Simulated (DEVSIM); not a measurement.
Structure: Au/Ta2O5/p-In0.53Ga0.47As capacitor, at 300 K.

```csv
layer (left to right),material,thickness (nm),Na (cm⁻³)
1,Ta2O5,9.90,-
2,In0.53Ga0.47As,7800,1.1e15
```

Metal gate on the left, work function 5.1 eV. Fixed charge at the semiconductor interface -7.6e11 cm⁻² (in units of +e); no interface traps.

The device is made up for the run: typed textbook-type constants, with dimensions and the other settings drawn at random. Values at 300 K.

| parameter | Ta2O5 | In0.53Ga0.47As |
|---|---|---|
| gap (eV) | 4.4 | 0.74 |
| affinity (eV) | 3.3 | 4.51 |
| permittivity | 24 | 13.9 |
| Nc (cm⁻³) | - | 2.1e17 |
| Nv (cm⁻³) | - | 7.7e18 |

Simulated with DEVSIM: 1D Poisson equation in equilibrium, Boltzmann statistics, complete ionisation; no quantum confinement or tunnelling. Metal contacts follow the ideal Schottky-Mott rule: no Fermi-level pinning, no interface dipoles.

Tabulate band edges, carrier densities and field at 0.35 V on the gate.

Energies count from the Fermi level of the right contact; mesh points crowd at the junctions.

| x (μm) | Ec (eV) | Ev (eV) | n (cm⁻³) | p (cm⁻³) | field (V/cm) |
|---|---|---|---|---|---|
| 0.000 | 1.450 | -2.950 | < 1e2 | < 1e2 | 62000 |
| 0.001463 | 1.459 | -2.941 | < 1e2 | < 1e2 | 62000 |
| 0.004173 | 1.476 | -2.924 | < 1e2 | < 1e2 | 62000 |
| 0.007660 | 1.497 | -2.903 | < 1e2 | < 1e2 | 62000 |
| 0.009900 | 0.301 | -0.439 | 1.8e12 | 3.2e11 | 47000 |
| 0.01145 | 0.302 | -0.438 | 1.8e12 | 3.4e11 | 7200 |
| 0.01528 | 0.305 | -0.435 | 1.6e12 | 3.8e11 | 7200 |
| 0.02943 | 0.315 | -0.425 | 1.1e12 | 5.6e11 | 7000 |
| 0.05867 | 0.335 | -0.405 | 5.0e11 | 1.2e12 | 6600 |
| 0.1293 | 0.378 | -0.362 | 9.6e10 | 6.3e12 | 5600 |
| 0.2997 | 0.452 | -0.288 | 5.4e9 | 1.1e14 | 3200 |
| 0.9296 | 0.510 | -0.230 | 5.6e8 | 1.1e15 | 59 |
| 2.232 | 0.511 | -0.229 | 5.4e8 | 1.1e15 | ≈ 0 |
| 4.836 | 0.511 | -0.229 | 5.4e8 | 1.1e15 | ≈ 0 |
| 6.903 | 0.511 | -0.229 | 5.4e8 | 1.1e15 | ≈ 0 |
| 7.422 | 0.511 | -0.229 | 5.4e8 | 1.1e15 | ≈ 0 |
| 7.650 | 0.511 | -0.229 | 5.4e8 | 1.1e15 | ≈ 0 |
| 7.744 | 0.511 | -0.229 | 5.4e8 | 1.1e15 | ≈ 0 |
| 7.790 | 0.511 | -0.229 | 5.4e8 | 1.1e15 | ≈ 0 |
| 7.802 | 0.511 | -0.229 | 5.4e8 | 1.1e15 | ≈ 0 |
| 7.807 | 0.511 | -0.229 | 5.4e8 | 1.1e15 | ≈ 0 |
| 7.810 | 0.511 | -0.229 | 5.4e8 | 1.1e15 | ≈ 0 |
